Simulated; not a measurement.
Na: pressure series

Base system: Na in the bcc (W type) structure (space group Im-3m, No. 229).

```yaml
crystal:
  lattice:
    - [-2.09744, 2.09744, 2.09744]
    - [2.09744, -2.09744, 2.09744]
    - [2.09744, 2.09744, -2.09744]
  atoms:
    - { symbol: Na, position: [0.00000, 0.00000, 0.00000] }
```

Cell and atoms are relaxed at each pressure.

Calculations: unnamed code, PBE, PAW, cutoff 420 eV, without spin-orbit coupling.

Notes on the quantities. enthalpy: H = E + PV relative to the base's energy.

```
case                   enthalpy  shortest interatomic distance
----------------  -------------  -----------------------------
base                          –                        3.633 Å
pressure −1 GPa   -0.25 eV/atom                        3.858 Å
pressure 0.3 GPa  +0.07 eV/atom                        3.589 Å
pressure 0.7 GPa  +0.15 eV/atom                        3.539 Å
pressure 1.5 GPa  +0.32 eV/atom                        3.460 Å
pressure 3 GPa    +0.60 eV/atom                        3.349 Å
pressure 5 GPa    +0.95 eV/atom                        3.243 Å
pressure 7.5 GPa  +1.34 eV/atom                        3.147 Å
pressure 10 GPa   +1.70 eV/atom                            ___
```

Problem. Some entries are withheld; estimate them.

Solution. 
- pressure 10 GPa, shortest interatomic distance: 3.073 Å

Load acts through the strain it causes; cell and atoms are relaxed under it. No phonon test of stability was made. No other phases were tried under pressure.
